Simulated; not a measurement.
# How a calculation on a (111) slab of CaO (cut from a parent of space group no. 225; 24 atoms in the cell) responds to its settings

```
CELL_PARAMETERS angstrom
      6.79828     0.00000     0.00000
      3.39914     5.88748     0.00000
      0.00000     0.00000    18.93840
ATOMIC_POSITIONS crystal
  Ca 0.75000 0.75000 0.39009
  Ca 0.25000 0.25000 0.39009
  Ca 0.75000 0.25000 0.39009
  Ca 0.25000 0.75000 0.39009
  Ca 0.41667 0.41667 0.53664
  Ca 0.91667 0.91667 0.53664
  Ca 0.41667 0.91667 0.53664
  Ca 0.91667 0.41667 0.53664
  Ca 0.08333 0.08333 0.68318
  Ca 0.58333 0.58333 0.68318
  Ca 0.08333 0.58333 0.68318
  Ca 0.58333 0.08333 0.68318
  O  0.91667 0.91667 0.31682
  O  0.41667 0.41667 0.31682
  O  0.91667 0.41667 0.31682
  O  0.41667 0.91667 0.31682
  O  0.58333 0.58333 0.46337
  O  0.08333 0.08333 0.46337
  O  0.58333 0.08333 0.46337
  O  0.08333 0.58333 0.46337
  O  0.25000 0.25000 0.60991
  O  0.75000 0.75000 0.60991
  O  0.25000 0.75000 0.60991
  O  0.75000 0.25000 0.60991
```

Base run A: PBE, PAW files run with an electronic-structure code, self-consistent single point.

Its settings: kpoints.mp_grid.grid = 3 3 1; hamiltonian.xc = pbe; hamiltonian.pseudopotentials = {kind: paw} (the program's default PAW files); scf.occupations.method = fermi_dirac; scf.occupations.width = 0.05 eV; efield.axis = 3; efield.dipole_correction = true.

The starting cell comes from a database of computed structures (which also holds hypothetical and non-ambient phases and stackings), without a prior relaxation at this level. The slab is cut from that crystal, and its faces are unrelaxed. Spin polarisation is off, though cut faces can carry moments; the slab shows no gap. In the base run, forces exceed 1 eV/Å.

Runs:
- B: hamiltonian.xc: pbe → lda [LDA (PW92)]
- C: hamiltonian.xc: pbe → pbesol [PBEsol]
- D: hamiltonian.xc: pbe → rpbe [RPBE]
- E: hamiltonian.xc: pbe → revpbe [revPBE]
- F: hamiltonian.xc: pbe → blyp [BLYP]
- G: hamiltonian.xc: pbe → r2scan [r2SCAN]

### Question
What does run B change against A?

### Answer
The largest force goes from 2.449 to 2.355 eV/Å.

### Question
What does run G change against A?

### Answer
The largest force goes from 2.449 to 2.547 eV/Å.

### Question
What does run E change against A?

### Answer
The largest force goes from 2.449 to 2.480 eV/Å.

```tsv
run	largest force (eV/Å)
A	2.449
B	2.355
C	2.364
D	2.498
E	2.480
F	2.577
G	2.547
```

Keys are those of the program.
